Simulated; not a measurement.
We consider CuF2 (P2₁/c, No. 14), described by HSE06 (PAW).

Run with plane-wave cutoff 500 eV, 8×6×6 k mesh (along the axes of the cell as run), gaussian smearing 0.02 eV, ferromagnetic order (both Cu moments parallel), scalar-relativistic PAW data made under PBE.

Cell (relaxed with r²SCAN):

```yaml
crystal:
  lattice:
    - [3.33459, 0.00000, 0.01739]
    - [0.00000, 4.49561, 0.00000]
    - [-2.70161, 0.00000, 4.56041]
  atoms:
    - { symbol: Cu, position: [0.50000, 0.50000, 0.50000] }
    - { symbol: Cu, position: [0.50000, 0.00000, 0.00000] }
    - { symbol: F, position: [0.75642, 0.19708, 0.79071] }
    - { symbol: F, position: [0.24358, 0.80292, 0.20929] }
    - { symbol: F, position: [0.24358, 0.69708, 0.70929] }
    - { symbol: F, position: [0.75642, 0.30292, 0.29071] }
```

### Question
Give the computed band gap.

### Answer

band gap: 4.10 eV (on the SCF k mesh)

Note: the ferromagnetic order was assumed, not searched for or taken from measurement (CuF2 orders antiferromagnetically at low temperature); cell and atoms aren't relaxed at this level (largest force component 0.03 eV/Å, pressure 2.4 GPa).

The computed numbers hold no vibrational or temperature effects.

It cost around 30 core-minutes (rough) of CPU time.

The program is a code for electronic structure.
